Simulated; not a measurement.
The parent structure is a 24-atom supercell of AlN in the wurtzite structure (space group P6_3mc, No. 186; a = 3.1138 Å, c = 4.9836 Å) at its relaxed geometry.

The values are results of PBEsol, no SOC, not measurements.

One thing is altered: a neutral H interstitial (started 1.83 Å from the nearest host atom), atoms relaxed at fixed cell, starting from a slightly rattled geometry.

### Question
Predict the new final site of the added atom.

### Answer
The final site of the added atom comes out as 3 Al at 1.95 Å (trigonal pyramidal).

### Question
What happens to the largest displacement of a host atom from its site in the perfect cell?

### Answer
The largest displacement of a host atom from its site in the perfect cell comes out as 0.04 Å.

Other magnetic orders, which the real material may have, were not ruled out. In so small a cell the defect repeats every few ångströms: this is an ordered compound, not a dilute defect. The defect cell is spin-polarised and ends with 1.0 μB.
